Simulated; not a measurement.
A computed series for Ge: response to strain

The reference is Ge in the diamond structure (space group Fd-3m, No. 227; a = 5.762 Å). Axes: x, y, z lie along the cube axes.

Strains are applied to the cell and any free atomic positions relax.

The values are results of DFT with PBE, PAW potentials and a 420 eV plane-wave cutoff, spin-orbit coupling left out, not measurements.

Candidates:
(a) uniaxial strain ε_zz = +3.00 %
(b) uniaxial strain ε_zz = +1.50 %
(c) uniaxial strain ε_zz = −0.50 %
(d) uniaxial strain ε_zz = +2.00 %

Notes on the quantities. energy relative to the base: free energy F.

Question: Order them by energy relative to the base, highest first.

Answer: (a) uniaxial strain ε_zz = +3.00 % (+6.7 meV/atom), (d) uniaxial strain ε_zz = +2.00 % (+3.0 meV/atom), (b) uniaxial strain ε_zz = +1.50 % (+1.7 meV/atom), (c) uniaxial strain ε_zz = −0.50 % (+0.2 meV/atom)

No phonon test of stability was made.
